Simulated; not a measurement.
Base system: InAs in the zinc blende structure (space group F-43m, No. 216; a = 6.109 Å).

The other end (x = 1) is AlAs in the zinc blende structure (space group F-43m, No. 216): 22.88 Å³/atom, gap 1.82 eV.

Computed with Kohn–Sham DFT with the r2SCAN functional, run with PAW and 500 eV plane waves, spin-orbit coupling left out.

Perturbation: a fraction x = 0.5 of the In sites is given to Al, ordered in a cell of 8 atoms (starting symmetry P-4m2) and fully relaxed.

Starting cell:

```xyz
8
Lattice="0.0000 -2.9507 -2.9507 0.0000 -2.9507 2.9507 -11.8028 0.0000 0.0000" Properties=species:S:1:pos:R:3 pbc="T T T"
As    -7.3768    -4.4261     1.4754
As    -4.4261    -1.4754     1.4754
As    -1.4754    -1.4754    -1.4754
As   -10.3275    -1.4754     1.4754
Al     0.0000     0.0000     0.0000
Al    -8.8521    -2.9507     0.0000
In    -5.9014    -2.9507     2.9507
In    -2.9507    -2.9507     0.0000
```

Problem. How does this affect the mixing energy, electron mass, mean first-shell distances and deviation of the volume from the linear?

Solution. The mixing energy comes out as +0.02 eV/atom (to 0.01 eV only: unlike meshes or grids); the electron mass comes out as 0.081 mₑ along c, 0.073 mₑ across (at Γ); the mean first-shell distances comes out as In–As 2.619 Å (end compound 2.645 Å), Al–As 2.484 Å (end compound 2.459 Å); the deviation of the volume from the linear (Vegard-type) interpolation is -0.6 %.

Each cell is one ordered arrangement of few atoms, which overstates ordering effects compared with a random alloy. Effective masses come from finite differences of ±0.01 Å⁻¹. Whether these cells are dynamically stable was not tested. The zero or small gap of InAs can change with the level of theory.
